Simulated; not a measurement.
Structures of equal composition on the (111)A surface of zinc-blende InP (In plane on top): 2x2 cell from a buckled start; relaxed from the ideal In-terminated 1x1. The slabs share one bottom face, and each structure is named by its start. These are constructed structures in small cells; real faces may alloy, dewet or reconstruct in larger ones, and not all known structures of the face are among them. Slabs of about 14 Å, Fermi-Dirac smearing of 0.025 eV. Bottom of the slabs: H caps. Relaxed from the named starts with such symmetry as they have, on meshes of like density; energies extrapolated to zero smearing; spin only where a row says so; no spin-orbit coupling, no U. Brackets mark spin-polarised runs, whose order is one that fits the cell. Where a second, spin-polarised start was run, the lower counts.

Method: r2SCAN, at the PBE geometry (plane waves to 500 eV, PAW).

Task: Put the candidates in order of energy per 1x1 cell, lowest first, for r2SCAN, at the PBE geometry.

Result: 2x2 cell from a buckled start (0.000 eV [spin, 1.0 μB a cell], gap 0.25 eV on the mesh), relaxed from the ideal In-terminated 1x1 (0.054 eV (like top atoms buckled by 1.6 Å) [spin start, no net moment], no gap on the mesh)
